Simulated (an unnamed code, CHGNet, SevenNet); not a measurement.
**How the equilibrium lattice constant a of Ca₂ZnN₂ (I4/mmm, No. 139) moves with the method**

No measured value is used here.

```tsv
level (code)	value (Å)
CHGNet 0.3.0	3.587
SevenNet-0	3.607
SevenNet-l3i5	3.599
LDA (unnamed code)	(withheld)
PBE (unnamed code)	(withheld)
PBEsol (unnamed code)	3.545
PBE-D3(BJ) (unnamed code)	3.546
PBE-D4 (unnamed code)	3.558
r²SCAN (unnamed code)	(withheld)
r²SCAN-D4 (unnamed code)	3.558
r²SCAN+rVV10 (unnamed code)	3.557
```

Q: What belongs in the gaps?

A: 
- LDA (unnamed code), value (Å): 3.500
- PBE (unnamed code), value (Å): 3.595
- r²SCAN (unnamed code), value (Å): 3.571

The unnamed code's density-functional and Hartree–Fock values are scalar-relativistic unless marked +SOC, with PAW data made under PBE.

Machine-learned potentials (CHGNet 0.3.0, SevenNet-0, SevenNet-l3i5) are trained on DFT data: a solid inside that data is no test of them.
